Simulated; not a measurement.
Worked sum: formation energy of YAl7N8 (Cm) from the elements

Subject: the formation energy of YAl7N8 (Cm) from the elements. Reaction: Y (hcp) + 7 Al (fcc) + 4 N2 (gas) → YAl7N8 (Cm). Negative: the products are lower in energy. The value is per atom of the solid.

YAl7N8 (Cm), 32 atoms in the primitive cell, which is half the C-centred conventional one; this is a structure built by hand that this text hasn't matched to a measured one. Conventional cell: a = 11.099 Å, b = 6.453 Å, c = 10.268 Å, α = 90.00°, β = 90.05°, γ = 90.00°.

Setting: static, neutral cells (PAW) whose structures rest at the PBE level. The program runs with its default PAW set. Other levels take these structures. The lattices are those relaxed with PBE, so at other levels the solids can be strained. Larger cells are relaxed from a start prepared with the learned potential CHGNet, on a coarser mesh till forces fall under 0.03 eV/Å, which some starts already meet. A dispersion term (D3(BJ), or D4 for r2SCAN) was computed beside these levels and is taken off wherever the name lacks it.

Total energies of the cells in eV, at zero smearing width. They compare only within one column; the weights balance every element.

```tsv
cell	atoms	weight	r2SCAN
YAl7N8 (Cm)	32	+1	-21491.02653
Y (hcp)	2	−1	-7719.41305
Al (fcc)	1	−14	-540.40590
N2 (gas)	2	−8	-769.61785
```

r2SCAN: (-21491.02653) − (-7719.41305) − 14 × (-540.40590) − 8 × (-769.61785) = -48.988 eV; dividing by 32 atoms gives -1.53 eV/atom.

What follows from the r2SCAN value: A formula unit of YAl7N8 has 16 atoms, so it forms with -1.5309 × 16 = -24.494 eV, or -2363.3 kJ/mol at 96.485 kJ/mol per eV.
